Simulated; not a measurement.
Consider this model of molten Ni38P10. The frame is taken from the liquid, at a set temperature of 1400 K (mean kinetic temperature of the stretch 1307 K), run with the CHGNet potential and a short-range wall. The volume is set by the preparation, not predicted. It is a model cell: composition and starting density were chosen by hand, and all elements were melted together. Levels lie close to the Fermi energy in this frame, and no moments were tried. The stretch lasted under a few ps.

```yaml
crystal:
  lattice:
    - [8.17123, 0.00000, 0.00000]
    - [0.00000, 8.17123, 0.00000]
    - [0.00000, 0.00000, 8.17123]
  atoms:
    - { symbol: Ni, position: [0.89929, 0.59220, 0.01266] }
    - { symbol: Ni, position: [0.21972, 0.93120, 0.22281] }
    - { symbol: Ni, position: [0.76269, 0.98291, 0.35644] }
    - { symbol: Ni, position: [0.47586, 0.82314, 0.36221] }
    - { symbol: Ni, position: [0.15261, 0.10224, 0.99639] }
    - { symbol: Ni, position: [0.84877, 0.13003, 0.06798] }
    - { symbol: Ni, position: [0.27708, 0.72930, 0.66542] }
    - { symbol: Ni, position: [0.74851, 0.68592, 0.28975] }
    - { symbol: Ni, position: [0.44351, 0.57823, 0.90030] }
    - { symbol: Ni, position: [0.61549, 0.78103, 0.78376] }
    - { symbol: Ni, position: [0.93597, 0.98510, 0.57211] }
    - { symbol: Ni, position: [0.26628, 0.03952, 0.48001] }
    - { symbol: Ni, position: [0.39035, 0.90513, 0.94180] }
    - { symbol: Ni, position: [0.59639, 0.14560, 0.91877] }
    - { symbol: Ni, position: [0.45374, 0.51304, 0.25526] }
    - { symbol: Ni, position: [0.14984, 0.73599, 0.95356] }
    - { symbol: Ni, position: [0.91416, 0.41724, 0.23091] }
    - { symbol: Ni, position: [0.62160, 0.13539, 0.60289] }
    - { symbol: Ni, position: [0.08937, 0.76189, 0.40397] }
    - { symbol: Ni, position: [0.64666, 0.43872, 0.06613] }
    - { symbol: Ni, position: [0.14326, 0.95339, 0.75518] }
    - { symbol: Ni, position: [0.05299, 0.49263, 0.77692] }
    - { symbol: Ni, position: [0.35442, 0.18483, 0.76404] }
    - { symbol: Ni, position: [0.88543, 0.24878, 0.80543] }
    - { symbol: Ni, position: [0.52932, 0.58430, 0.54041] }
    - { symbol: Ni, position: [0.40391, 0.29744, 0.44663] }
    - { symbol: Ni, position: [0.11657, 0.21763, 0.63865] }
    - { symbol: Ni, position: [0.17726, 0.25676, 0.30929] }
    - { symbol: Ni, position: [0.56847, 0.37511, 0.74204] }
    - { symbol: Ni, position: [0.91542, 0.74207, 0.75433] }
    - { symbol: Ni, position: [0.87558, 0.23332, 0.46162] }
    - { symbol: Ni, position: [0.36282, 0.31771, 0.07146] }
    - { symbol: Ni, position: [0.16811, 0.55338, 0.17297] }
    - { symbol: Ni, position: [0.82073, 0.55500, 0.54840] }
    - { symbol: Ni, position: [0.62587, 0.86831, 0.10577] }
    - { symbol: Ni, position: [0.60736, 0.17157, 0.22487] }
    - { symbol: Ni, position: [0.11833, 0.50511, 0.46032] }
    - { symbol: Ni, position: [0.94819, 0.88914, 0.07676] }
    - { symbol: P, position: [0.77898, 0.50126, 0.81082] }
    - { symbol: P, position: [0.82588, 0.97061, 0.84544] }
    - { symbol: P, position: [0.00859, 0.05521, 0.31601] }
    - { symbol: P, position: [0.42568, 0.93862, 0.67169] }
    - { symbol: P, position: [0.39222, 0.71868, 0.11324] }
    - { symbol: P, position: [0.67660, 0.40834, 0.37217] }
    - { symbol: P, position: [0.39844, 0.07072, 0.14607] }
    - { symbol: P, position: [0.71893, 0.79045, 0.54236] }
    - { symbol: P, position: [0.07725, 0.35403, 0.02185] }
    - { symbol: P, position: [0.31682, 0.46820, 0.69471] }
```

Level of theory: PBE, scalar-relativistic without spin-orbit coupling (plane waves to 420 eV, PAW). Sampling: one k-point at (1/4, 1/4, 1/4); Fermi-Dirac width 0.1 eV; no spin polarisation. One k-point is coarse where levels lie close to the Fermi energy, as here: forces can move by some tenths of an eV/Å on a denser mesh.

Question: What static pressure (without the ions' kinetic part) does the frame have on this sampling and cutoff?

Answer: 6.86 GPa

Question: Give the DFT forces beside those of the CHGNet potential, and the mean absolute difference of the components.

Answer: 
```json
[
 {"atom": "Ni1", "Fx": "0.24", "Fy": "0.98", "Fz": "1.14", "Fx CHGNet": "0.21", "Fy CHGNet": "0.89", "Fz CHGNet": "1.13"},
 {"atom": "Ni2", "Fx": "-0.89", "Fy": "-2.60", "Fz": "-0.46", "Fx CHGNet": "-0.95", "Fy CHGNet": "-2.53", "Fz CHGNet": "-0.71"},
 {"atom": "Ni3", "Fx": "-1.12", "Fy": "-1.48", "Fz": "-0.82", "Fx CHGNet": "-1.11", "Fy CHGNet": "-1.44", "Fz CHGNet": "-0.68"},
 {"atom": "Ni4", "Fx": "-0.41", "Fy": "0.34", "Fz": "0.45", "Fx CHGNet": "-0.08", "Fy CHGNet": "0.31", "Fz CHGNet": "0.51"},
 {"atom": "Ni5", "Fx": "-0.15", "Fy": "0.78", "Fz": "-0.02", "Fx CHGNet": "0.12", "Fy CHGNet": "0.92", "Fz CHGNet": "0.00"},
 {"atom": "Ni6", "Fx": "0.04", "Fy": "2.67", "Fz": "1.23", "Fx CHGNet": "-0.23", "Fy CHGNet": "2.55", "Fz CHGNet": "0.92"},
 {"atom": "Ni7", "Fx": "-0.35", "Fy": "-1.36", "Fz": "-0.84", "Fx CHGNet": "-0.23", "Fy CHGNet": "-1.52", "Fz CHGNet": "-0.80"},
 {"atom": "Ni8", "Fx": "0.28", "Fy": "-0.88", "Fz": "-0.41", "Fx CHGNet": "0.30", "Fy CHGNet": "-1.14", "Fz CHGNet": "-0.35"},
 {"atom": "Ni9", "Fx": "-0.54", "Fy": "0.14", "Fz": "0.41", "Fx CHGNet": "-0.61", "Fy CHGNet": "0.19", "Fz CHGNet": "0.28"},
 {"atom": "Ni10", "Fx": "0.29", "Fy": "0.44", "Fz": "0.18", "Fx CHGNet": "0.39", "Fy CHGNet": "0.35", "Fz CHGNet": "0.31"},
 {"atom": "Ni11", "Fx": "0.23", "Fy": "-0.97", "Fz": "1.39", "Fx CHGNet": "-0.06", "Fy CHGNet": "-0.93", "Fz CHGNet": "1.07"},
 {"atom": "Ni12", "Fx": "0.64", "Fy": "-1.33", "Fz": "0.58", "Fx CHGNet": "0.26", "Fy CHGNet": "-1.33", "Fz CHGNet": "0.50"},
 {"atom": "Ni13", "Fx": "-0.80", "Fy": "1.11", "Fz": "-1.80", "Fx CHGNet": "-0.62", "Fy CHGNet": "0.86", "Fz CHGNet": "-1.92"},
 {"atom": "Ni14", "Fx": "0.30", "Fy": "-0.93", "Fz": "0.45", "Fx CHGNet": "0.33", "Fy CHGNet": "-0.83", "Fz CHGNet": "0.29"},
 {"atom": "Ni15", "Fx": "-0.08", "Fy": "0.72", "Fz": "1.03", "Fx CHGNet": "-0.27", "Fy CHGNet": "0.48", "Fz CHGNet": "1.24"},
 {"atom": "Ni16", "Fx": "0.78", "Fy": "-0.30", "Fz": "-0.28", "Fx CHGNet": "1.11", "Fy CHGNet": "-0.32", "Fz CHGNet": "-0.38"},
 {"atom": "Ni17", "Fx": "-0.22", "Fy": "-0.36", "Fz": "0.64", "Fx CHGNet": "-0.37", "Fy CHGNet": "-0.59", "Fz CHGNet": "1.07"},
 {"atom": "Ni18", "Fx": "0.27", "Fy": "-1.41", "Fz": "-0.38", "Fx CHGNet": "0.29", "Fy CHGNet": "-1.21", "Fz CHGNet": "-0.48"},
 {"atom": "Ni19", "Fx": "-1.09", "Fy": "1.21", "Fz": "0.43", "Fx CHGNet": "-1.10", "Fy CHGNet": "1.51", "Fz CHGNet": "0.33"},
 {"atom": "Ni20", "Fx": "1.08", "Fy": "-0.60", "Fz": "-0.88", "Fx CHGNet": "1.06", "Fy CHGNet": "-0.73", "Fz CHGNet": "-0.50"},
 {"atom": "Ni21", "Fx": "-0.11", "Fy": "0.37", "Fz": "0.40", "Fx CHGNet": "0.11", "Fy CHGNet": "0.47", "Fz CHGNet": "0.55"},
 {"atom": "Ni22", "Fx": "1.48", "Fy": "-0.55", "Fz": "-0.27", "Fx CHGNet": "1.10", "Fy CHGNet": "-0.64", "Fz CHGNet": "-0.49"},
 {"atom": "Ni23", "Fx": "0.28", "Fy": "-0.36", "Fz": "0.39", "Fx CHGNet": "0.38", "Fy CHGNet": "-0.43", "Fz CHGNet": "0.37"},
 {"atom": "Ni24", "Fx": "-0.78", "Fy": "-0.55", "Fz": "-0.42", "Fx CHGNet": "-0.84", "Fy CHGNet": "-0.56", "Fz CHGNet": "-0.37"},
 {"atom": "Ni25", "Fx": "-0.70", "Fy": "0.11", "Fz": "0.12", "Fx CHGNet": "-0.71", "Fy CHGNet": "0.01", "Fz CHGNet": "-0.12"},
 {"atom": "Ni26", "Fx": "1.64", "Fy": "0.66", "Fz": "1.84", "Fx CHGNet": "1.89", "Fy CHGNet": "0.80", "Fz CHGNet": "1.80"},
 {"atom": "Ni27", "Fx": "-0.73", "Fy": "1.93", "Fz": "-0.81", "Fx CHGNet": "-0.63", "Fy CHGNet": "2.08", "Fz CHGNet": "-0.80"},
 {"atom": "Ni28", "Fx": "-1.60", "Fy": "0.27", "Fz": "-1.58", "Fx CHGNet": "-1.78", "Fy CHGNet": "0.56", "Fz CHGNet": "-1.66"},
 {"atom": "Ni29", "Fx": "0.34", "Fy": "0.07", "Fz": "-0.04", "Fx CHGNet": "0.41", "Fy CHGNet": "-0.02", "Fz CHGNet": "-0.12"},
 {"atom": "Ni30", "Fx": "0.02", "Fy": "0.78", "Fz": "-0.47", "Fx CHGNet": "0.21", "Fy CHGNet": "0.50", "Fz CHGNet": "-0.29"},
 {"atom": "Ni31", "Fx": "-0.50", "Fy": "2.04", "Fz": "0.04", "Fx CHGNet": "-0.55", "Fy CHGNet": "2.32", "Fz CHGNet": "0.04"},
 {"atom": "Ni32", "Fx": "-0.39", "Fy": "-0.06", "Fz": "-1.02", "Fx CHGNet": "-0.33", "Fy CHGNet": "0.09", "Fz CHGNet": "-1.04"},
 {"atom": "Ni33", "Fx": "0.46", "Fy": "0.33", "Fz": "0.51", "Fx CHGNet": "0.47", "Fy CHGNet": "0.15", "Fz CHGNet": "0.37"},
 {"atom": "Ni34", "Fx": "1.66", "Fy": "-1.82", "Fz": "-0.12", "Fx CHGNet": "1.48", "Fy CHGNet": "-1.68", "Fz CHGNet": "-0.29"},
 {"atom": "Ni35", "Fx": "0.63", "Fy": "0.63", "Fz": "-0.68", "Fx CHGNet": "0.65", "Fy CHGNet": "0.98", "Fz CHGNet": "-0.77"},
 {"atom": "Ni36", "Fx": "0.48", "Fy": "1.81", "Fz": "1.11", "Fx CHGNet": "0.53", "Fy CHGNet": "1.92", "Fz CHGNet": "1.03"},
 {"atom": "Ni37", "Fx": "0.73", "Fy": "-1.64", "Fz": "1.53", "Fx CHGNet": "0.47", "Fy CHGNet": "-1.85", "Fz CHGNet": "1.51"},
 {"atom": "Ni38", "Fx": "0.08", "Fy": "-2.48", "Fz": "0.74", "Fx CHGNet": "0.13", "Fy CHGNet": "-2.54", "Fz CHGNet": "1.05"},
 {"atom": "P39", "Fx": "-0.62", "Fy": "0.03", "Fz": "0.08", "Fx CHGNet": "-0.23", "Fy CHGNet": "0.39", "Fz CHGNet": "0.06"},
 {"atom": "P40", "Fx": "-0.55", "Fy": "1.12", "Fz": "0.58", "Fx CHGNet": "-0.55", "Fy CHGNet": "1.27", "Fz CHGNet": "0.51"},
 {"atom": "P41", "Fx": "-0.21", "Fy": "-0.65", "Fz": "-0.33", "Fx CHGNet": "0.10", "Fy CHGNet": "-0.93", "Fz CHGNet": "-0.33"},
 {"atom": "P42", "Fx": "0.49", "Fy": "1.37", "Fz": "-0.68", "Fx CHGNet": "0.30", "Fy CHGNet": "1.17", "Fz CHGNet": "-0.17"},
 {"atom": "P43", "Fx": "-0.60", "Fy": "-0.54", "Fz": "1.48", "Fx CHGNet": "-0.97", "Fy CHGNet": "-0.30", "Fz CHGNet": "1.53"},
 {"atom": "P44", "Fx": "-0.60", "Fy": "-0.37", "Fz": "-0.34", "Fx CHGNet": "-0.40", "Fy CHGNet": "-0.18", "Fz CHGNet": "-0.49"},
 {"atom": "P45", "Fx": "1.24", "Fy": "1.38", "Fz": "-0.94", "Fx CHGNet": "1.03", "Fy CHGNet": "1.02", "Fz CHGNet": "-1.01"},
 {"atom": "P46", "Fx": "0.33", "Fy": "1.36", "Fz": "-1.27", "Fx CHGNet": "0.19", "Fy CHGNet": "1.38", "Fz CHGNet": "-0.93"},
 {"atom": "P47", "Fx": "-0.31", "Fy": "-0.05", "Fz": "-0.45", "Fx CHGNet": "-0.32", "Fy CHGNet": "-0.11", "Fz CHGNet": "-0.32"},
 {"atom": "P48", "Fx": "-0.66", "Fy": "-1.36", "Fz": "-1.45", "Fx CHGNet": "-0.58", "Fy CHGNet": "-1.36", "Fz CHGNet": "-1.40"}
]
```
(forces in eV/Å)
Mean absolute difference 0.143 eV/Å against an r.m.s. DFT component of 0.93 eV/Å.
